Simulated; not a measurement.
# Response to strain in BaZrO3

Consider BaZrO$_{3}$ in the cubic perovskite structure (space group Pm-3m, No. 221; a = 4.227 Å). Axes: x, y, z lie along the cube axes.

Strains are applied to the cell and any free atomic positions relax; under biaxial strain the out-of-plane vector relaxes too.

All numbers come from plane-wave PAW DFT at the PBE level (unnamed code 420 eV), spin-orbit coupling left out.

Notes on the quantities. pressure: mean of the normal stresses, compression positive.

| case | ratio −ε⊥/ε∥ | pressure | band gap | electron mass |
|---|---|---|---|---|
| base | – | 0.01 GPa | 3.18 eV | – |
| biaxial strain +0.60 %, plane normal [001], relaxed out of plane | – | -1.26 GPa | 3.13 eV | 2.8 mₑ out of plane, 0.36 mₑ in plane (at Γ) |
| biaxial strain +1.20 %, plane normal [001], relaxed out of plane | 0.52 | -2.45 GPa | 3.08 eV | 2.8 mₑ out of plane, 0.37 mₑ in plane (at Γ) |
| biaxial strain +1.80 %, plane normal [001], relaxed out of plane | [?] | -3.56 GPa | 3.03 eV | 2.7 mₑ out of plane, 0.37 mₑ in plane (at Γ) |
| biaxial strain +2.40 %, plane normal [001], relaxed out of plane | 0.50 | -4.60 GPa | 2.98 eV | 2.7 mₑ out of plane, 0.38 mₑ in plane (at Γ) |
| biaxial strain +3.00 %, plane normal [001], relaxed out of plane | [?] | -5.57 GPa | [?] | 2.7 mₑ out of plane, 0.38 mₑ in plane (at Γ) |

Question: Fill in the withheld entries from the trend.

Answer: 
- biaxial strain +1.80 %, plane normal [001], relaxed out of plane, ratio −ε⊥/ε∥: 0.51
- biaxial strain +3.00 %, plane normal [001], relaxed out of plane, ratio −ε⊥/ε∥: 0.49
- biaxial strain +3.00 %, plane normal [001], relaxed out of plane, band gap: 2.94 eV

Masses are band curvatures over ±0.01 Å⁻¹ around the edge. No phonon test of stability was made.
